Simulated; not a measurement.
**CsCl-type CoAl**

Computed with PBE (plane waves, PAW).

Settings: plane-wave cutoff 500 eV, 20×14×1 k mesh (along the axes of the cell as run), Fermi–Dirac smearing 0.1 eV, scalar-relativistic PAW data made under PBE.

Cell: relaxed at this level.

| Quantity | Result |
|---|---|
| surface energy of the (110) face | 2.14 J/m² |
| work function of the (110) face | 4.84 eV |

The slab of 12 atoms is relaxed and unreconstructed.
